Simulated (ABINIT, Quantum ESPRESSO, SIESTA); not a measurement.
Code comparison for ZrN (Fm-3m, 2 atoms in the cell)

Self-consistent single point.

```yaml
crystal:
  lattice:
    - [0.00000, 2.29000, 2.29000]
    - [2.29000, 0.00000, 2.29000]
    - [2.29000, 2.29000, 0.00000]
  atoms:
    - { symbol: Zr, position: [0.00000, 0.00000, 0.00000] }
    - { symbol: N, position: [0.50000, 0.50000, 0.50000] }
```

Shared settings, as Quantum ESPRESSO writes them: occupations = smearing; smearing = fermi-dirac; degauss = 0.0073499 Ry; K_POINTS = automatic 12 12 12 0 0 0. Potentials and cutoffs stand in the table.

```csv
code,model,pressure (GPa),cutoff
SIESTA,"GGA PBE+U, numerical atomic orbitals DZP, PseudoDojo PBE standard norm-conserving potentials (rewritten from UPF to PSML)",26.12,grid 350 Ry
ABINIT,"PBE+U, PAW (JTH v2.0 PBE PAW)",14.76,52 Ry
Quantum ESPRESSO,"PBE+U, GBRV 1.5 ultrasoft (PBE) pseudopotentials",12.01,40 Ry
```

Hubbard term: U Zr-4d 7 eV (on ortho-atomic projectors in Quantum ESPRESSO only).

Spin polarisation is off in all three runs. The U value is a test value, and with U on an open shell several self-consistent states can exist.

The spread over the programs that give each value: pressure within 14.11 GPa.

SIESTA uses small atom-centred bases, whose incompleteness enters pressures, forces and empty levels differently from a plane-wave cutoff. The same U acts on different projectors in each program, which moves gaps, moments and pressures.

The starting cell has typed, rounded lattice constants, without a prior relaxation at this level.

Left out of this page: unnamed code (on a method kept out of this collection); GPAW and Elk (not drawn, or without a comparable value).
